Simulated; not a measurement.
The reference is NiBi in the NiAs type structure (space group P6_3/mmc, No. 194; a = 4.1087 Å, c = 5.1643 Å; not spin-polarised; a cell from a computed database, its experimental status unchecked; relaxed with 0.1 eV smearing).

Method: PBEsol (PAW; 420 eV plane waves; without spin-orbit coupling).

Before the change:

| Property | Result |
|---|---|
| Pressure | 0.0 GPa |
| Band gap | zero |

The change: an isotropic linear strain of +1.83 %, atoms relaxed at fixed cell.

Estimate the effect on the pressure.

The pressure (mean of the normal stresses, compression positive) goes from zero to -5.1 GPa.

What happens to the energy relative to the base?

The energy goes up by 18 meV/atom.

Estimate the effect on the band gap.

The band gap is still zero.

Stability against distortions was not tested. Seeded moments were not kept for the base. The final runs are not spin-polarised.
